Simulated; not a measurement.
The parent structure is an ordered model of ZnInGaO4 (space group R3m, No. 160), with Ga and Zn in separate layers; in the real crystal they share one site at random.

```
CELL_PARAMETERS angstrom
      1.67799     0.96879     8.70467
     -1.67799     0.96879     8.70467
      0.00000    -1.93758     8.70467
ATOMIC_POSITIONS crystal
  In 0.99692 0.99692 0.99692
  Ga 0.21295 0.21295 0.21295
  Zn 0.78119 0.78119 0.78119
  O  0.13648 0.13648 0.13648
  O  0.87897 0.87897 0.87897
  O  0.28877 0.28877 0.28877
  O  0.70472 0.70472 0.70472
```

Cartesian axes are those of the cell as printed.

The values are results of PBE/PAW, no spin-orbit coupling, earlier PAW set, not measurements.

Base values:

The valence-band top at Γ is 0.00, 0.00, -0.48 eV.

The change: biaxial strain −0.54 %, plane normal [001], relaxed out of plane (Cartesian); in-plane vectors clamped, the third vector and the atoms free.

### Question
What does the calculation give for the energy relative to the base and valence-band top at Γ after the change?

### Answer
The energy grows by 0.6 meV/atom; the valence-band top at Γ (three highest levels, from the VBM) changes from 0.00, 0.00, -0.48 eV to 0.00, 0.00, -0.50 eV.

The levels and masses belong to the bands next to the band gap. Stability against distortions was not tested.
